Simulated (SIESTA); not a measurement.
Worked example: self-consistent single point of Li2O (Fm-3m, 3 atoms in the cell) in SIESTA.

Level of theory: GGA PBE, numerical atomic orbitals TZP, PseudoDojo PBE standard norm-conserving potentials (rewritten from UPF to PSML) (SIESTA).

The change in words: lattice scaled by 0.98. Reference geometry:
```yaml
crystal:
  lattice:
    - [0.00000, 2.28078, 2.28078]
    - [2.28078, 0.00000, 2.28078]
    - [2.28078, 2.28078, 0.00000]
  atoms:
    - { symbol: Li, position: [0.75000, 0.75000, 0.75000] }
    - { symbol: Li, position: [0.25000, 0.25000, 0.25000] }
    - { symbol: O, position: [0.00000, 0.00000, 0.00000] }
```

Reference input (self-consistent single point, DFT, GGA PBE, numerical atomic orbitals TZP, PseudoDojo PBE standard norm-conserving potentials (rewritten from UPF to PSML)): XC.functional = GGA; XC.authors = PBE; potentials = PseudoDojo PBE standard; PAO.BasisSize = TZP; PAO.EnergyShift = 0.01 Ry; MeshCutoff = 300 Ry; kgrid.MonkhorstPack = 6 6 6; OccupationFunction = FD; ElectronicTemperature = 0.02 eV; PAO.Polarization.NonPerturbative = true; MaxSCFIterations = 150; SCF.Mixer.Method = Broyden. This run's input differs from it in these lines:

```diff
@@ -10,7 +10,7 @@
 %endblock ChemicalSpeciesLabel
-LatticeConstant              3.225514 Ang
+LatticeConstant              3.161003 Ang
 %block LatticeVectors
-     0.000000000    0.707106836    0.707106836
-     0.707106836    0.000000000    0.707106836
-     0.707106836    0.707106836    0.000000000
+     0.000000000    0.707106890    0.707106890
+     0.707106890    0.000000000    0.707106890
+     0.707106890    0.707106890    0.000000000
 %endblock LatticeVectors
@@ -18,4 +18,4 @@
 %block AtomicCoordinatesAndAtomicSpecies
-     3.421174500    3.421174500    3.421174500  1
-     1.140391500    1.140391500    1.140391500  1
+     3.352750500    3.352750500    3.352750500  1
+     1.117583500    1.117583500    1.117583500  1
      0.000000000    0.000000000    0.000000000  2
```

Output (repeated stretches shortened):

```
        iscf     Eharris(eV)        E_KS(eV)     FreeEng(eV)     dDmax    Ef(eV) dHmax(eV)
   scf:    1     -830.431892     -843.835275     -843.835275  0.910011-12.147431  6.673235
   scf:    2     -845.417299     -844.803894     -844.803894  0.086445-12.482188  1.932246
   scf:    3     -844.911657     -844.889467     -844.889467  0.034612-12.704523  0.273278
   scf:    4     -844.888730     -844.889916     -844.889916  0.019121 -8.592423  0.181964
   scf:    5     -844.890506     -844.890692     -844.890692  0.004592 -8.570492  0.052558
   scf:    6     -844.890810     -844.890760     -844.890760  0.000745 -8.563609  0.022248
   scf:    7     -844.890783     -844.890774     -844.890774  0.000387 -8.559548  0.007225
   scf:    8     -844.890776     -844.890775     -844.890775  0.000124 -8.558261  0.002464
   scf:    9     -844.890775     -844.890775     -844.890775  0.000042 -8.557910  0.000828
SCF Convergence by DM+H criterion
max |DM_out - DM_in|         :     0.0000417436
max |H_out - H_in|      (eV) :     0.0008277535
SCF cycle converged after 9 iterations

Using DM_out to compute the final energy and forces

siesta: E_KS(eV) =             -844.8908

siesta: E_KS - E_eggbox =      -844.8908

siesta: Atomic forces (eV/Ang):
     1   -0.000459   -0.000459   -0.000459
     2    0.000459    0.000459    0.000459
     3   -0.000000   -0.000000   -0.000000
   Tot    0.000000    0.000000    0.000000
   Max    0.000459
   Res    0.000375    sqrt( Sum f_i^2 / 3N )
   Max    0.000459    constrained

Stress tensor Voigt[x,y,z,yz,xz,xy] (kbar):      -91.17      -91.17      -91.17       -0.53       -0.53       -0.53
(Free)E + p*V (eV/cell)     -843.6199
Target enthalpy (eV/cell)     -844.8908

   [... lines left out ...]
siesta: FreeEng =      -844.890775
   [... lines left out ...]
siesta:    -0.056904   -0.000329   -0.000329
siesta:    -0.000329   -0.056904   -0.000329
siesta:    -0.000329   -0.000329   -0.056904

siesta: Cell volume =         22.333661 Ang**3

siesta: Pressure (static):
siesta:                Solid            Molecule  Units
siesta:           0.00061976          0.00062026  Ry/Bohr**3
siesta:           0.05690397          0.05694989  eV/Ang**3
siesta:          91.17021844         91.24377770  kBar
```

The run converged in 9 iterations. Against the reference run the free energy rises by 16.9 meV/atom, the pressure goes from 2.68 to 9.12 GPa and the gap on the mesh goes from 5.183 to 5.288 eV.

The starting cell comes from a database of computed structures (which also holds hypothetical and non-ambient phases and stackings), without a prior relaxation at this level. Its lattice was rescaled by a random factor within 2.5 % of one. For this run, on top of that: lattice scaled by 0.98. Values carry the incompleteness of an atom-centred basis. With a pressure of about 9 GPa the cell is away from its equilibrium volume at this level.
